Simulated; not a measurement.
CaS, response to strain

Start from CaS in the rock salt structure (space group Fm-3m, No. 225; a = 5.7120 Å). Axes: x, y, z lie along the cube axes.

Strains are applied to the cell and any free atomic positions relax; under biaxial strain the out-of-plane vector relaxes too.

Method: PBE (plane waves to 420 eV, PAW, no spin-orbit coupling).

```csv
"biaxial strain, plane normal [001], relaxed out of plane (%)",band gap (eV)
-3,2.25
-2.5,?
-2,2.30
-1.5,2.32
-1,2.34
-0.5,2.36
0,2.38
```

Question: Fit E_g = E₀ + Dε (ε in %) to the rows shown and predict the withheld row.

Answer: Least squares on the printed values gives E₀ = 2.38 eV, D = 42.9 meV per % of strain (largest residual 0.00 eV); this predicts 2.28 eV, and the run gives 2.27 eV, in agreement.

Whether these cells are dynamically stable was not tested.

The program is an electronic-structure code.
